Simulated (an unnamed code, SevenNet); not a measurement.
## How the equilibrium lattice constant a of TeO₂ (P4₁2₁2, No. 92) moves with the method

No measured value is used here.

**Question.** Put these levels in order of the equilibrium lattice constant a that they give for TeO₂ (P4₁2₁2, No. 92), smallest first: PBEsol (unnamed code), SevenNet-0, SevenNet-l3i5.

**Answer.** PBEsol (4.838 Å), SevenNet-l3i5 (4.973 Å), SevenNet-0 (4.996 Å)

The unnamed code's density-functional and Hartree–Fock values are scalar-relativistic unless marked +SOC, with PAW data made under PBE.

Machine-learned potentials (SevenNet-0, SevenNet-l3i5) are trained on DFT data: a solid inside that data is no test of them.
